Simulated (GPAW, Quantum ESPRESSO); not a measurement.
A Quantum ESPRESSO input for a self-consistent single point of KNbO3 (P4mm, 5 atoms in the cell) (DFT, PBE, plane waves, GBRV 1.5 ultrasoft (PBE) pseudopotentials):

```fortran
&control
   calculation = 'scf',
   prefix = 'KNbO3',
   outdir = './tmp/',
   pseudo_dir = './',
   tprnfor = .true.,
   tstress = .true.,
/
&system
   ibrav = 0,
   nat = 5,
   ntyp = 3,
   ecutwfc = 40,
   ecutrho = 320,
   occupations = 'fixed',
   nbnd = 28,
/
&electrons
   conv_thr = 1.0d-10,
   mixing_beta = 0.7,
/
ATOMIC_SPECIES
K     39.0983  k_pbe_v1.4.uspp.F.UPF
Nb    92.9064  nb_pbe_v1.uspp.F.UPF
O     15.9990  o_pbe_v1.2.uspp.F.UPF
ATOMIC_POSITIONS crystal
K     0.5000000000    0.5000000000    0.4999500000
Nb    0.0000000000    0.0000000000    0.0149200000
O     0.5000000000    0.0000000000    0.9741400000
O     0.0000000000    0.5000000000    0.9741400000
O     0.0000000000    0.0000000000    0.4716500000
K_POINTS automatic
7 7 7  0 0 0
CELL_PARAMETERS angstrom
   3.9814760000     0.0000000000     0.0000000000
   0.0000000000     3.9814760000     0.0000000000
   0.0000000000     0.0000000000     4.0780330000
```

Write the same calculation as an input for GPAW.

This is the input that was run; spellings and numerical settings could be chosen otherwise.

```python
from ase import Atoms
from ase.units import GPa
from gpaw import GPAW

atoms = Atoms(['K', 'Nb', 'O', 'O', 'O'],
              cell=[[3.981476, 0.000000, 0.000000],
                    [0.000000, 3.981476, 0.000000],
                    [0.000000, 0.000000, 4.078033]],
              scaled_positions=[[0.500000, 0.500000, 0.499950],
                                [0.000000, 0.000000, 0.014920],
                                [0.500000, 0.000000, 0.974140],
                                [0.000000, 0.500000, 0.974140],
                                [0.000000, 0.000000, 0.471650]],
              pbc=True)

calc = GPAW(mode={'name': 'pw', 'ecut': 950},
            xc='PBE',
            kpts=(7, 7, 7),
            occupations={'name': 'fixed-uniform'},
            nbands=-4,
            convergence={'bands': -2},
            symmetry={'symmorphic': False, 'tolerance': 0.0005},
            maxiter=100,
            txt='-')

atoms.calc = calc

energy = atoms.get_potential_energy()
print('Energy (eV):', round(energy, 6))
forces = atoms.get_forces()
print('Forces (eV/Ang):')
print(forces.round(5))
stress = atoms.get_stress()
print('Stress (GPa, Voigt):', (stress / GPa).round(4))
```

Basis settings and potentials, where a program has them, do not carry over. This input uses DFT PBE, plane waves, GPAW PAW datasets PBE (gpaw-data 1.0.1).

The starting cell comes from a database of computed structures (which also holds hypothetical and non-ambient phases and stackings), without a prior relaxation at this level. Its lattice was rescaled by a random factor within 2.5 % of one. For this run, on top of that: lattice scaled by 0.98.
